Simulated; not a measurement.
## Cohesive energy of TaN (model structure, started from the NbAs type, I4₁md, No. 109, 4 atoms in the cell) at several levels of theory

No measured value is used here.

```csv
level (code),value (eV/atom),cell (Å³/atom)
LDA,9.22,10.43
PBE,…,10.92
PBEsol,8.50,10.63
PBE-D3(BJ),8.27,10.70
r²SCAN,…,10.78
r²SCAN+rVV10,7.95,10.71
```

Question: Fill in the missing entries.

Answer: 
- PBE, value (eV/atom): 7.81
- r²SCAN, value (eV/atom): 7.67

Density-functional levels without +SOC have no spin–orbit coupling, which shifts binding energies of heavy elements. Each level is taken at its own relaxed cell. Cutoffs differ between the levels. The program's density-functional and Hartree–Fock values are scalar-relativistic unless marked +SOC, with PAW data made under PBE.

A model structure was made by putting elements into a prototype or built by hand; it is no filed structure, need not be a known phase, and can be a saddle point held by its symmetry.
